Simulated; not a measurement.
Start of a relaxation of Zn(Sn,Si)P2 alloy cell SnZn4P8Si3 (chalcopyrite start), prepared with a machine-learned potential:

```
CELL_PARAMETERS angstrom
      5.49075     0.00000     0.00000
      0.00000     5.49075     0.00000
      0.00000     0.00000    10.78941
ATOMIC_POSITIONS crystal
  Zn 0.00000 0.00000 0.01087
  Zn 0.50000 0.50000 0.48913
  Zn 0.00000 0.50000 0.25000
  Zn 0.50000 0.00000 0.75000
  Si 0.00000 0.00000 0.48881
  Si 0.50000 0.50000 0.01119
  Si 0.50000 0.00000 0.25000
  Sn 0.00000 0.50000 0.75000
  P  0.25178 0.22467 0.60705
  P  0.73204 0.75132 0.13071
  P  0.72467 0.24822 0.89295
  P  0.25132 0.76796 0.36929
  P  0.26796 0.24868 0.13071
  P  0.74822 0.77533 0.60705
  P  0.74868 0.23204 0.36929
  P  0.27533 0.75178 0.89295
```

These are PBE (plane waves to 420 eV, PAW) values and carry that method's errors. Spin–orbit coupling is left out. Its k-point mesh 4×4×2, Fermi–Dirac width 0.01 eV.

Held fixed: nothing of the cell; free forces relaxed under 0.03 eV/Å.

**Question.** What does it relax into, and how much energy is released?

**Answer.** The energy falls by 0.093 eV, and the end has space group P-4, which the start had and the run cannot lower.

```
CELL_PARAMETERS angstrom
      5.48472     0.00000     0.00000
      0.00000     5.48472     0.00000
      0.00000     0.00000    10.78421
ATOMIC_POSITIONS crystal
  Zn 0.00000 0.00000 0.00897
  Zn 0.50000 0.50000 0.49103
  Zn 0.00000 0.50000 0.25000
  Zn 0.50000 0.00000 0.75000
  Si 0.00000 0.00000 0.49233
  Si 0.50000 0.50000 0.00767
  Si 0.50000 0.00000 0.25000
  Sn 0.00000 0.50000 0.75000
  P  0.25101 0.23092 0.61194
  P  0.73371 0.74709 0.12953
  P  0.73092 0.24899 0.88806
  P  0.24709 0.76629 0.37047
  P  0.26629 0.25291 0.12953
  P  0.74899 0.76908 0.61194
  P  0.75291 0.23371 0.37047
  P  0.26908 0.75101 0.88806
```
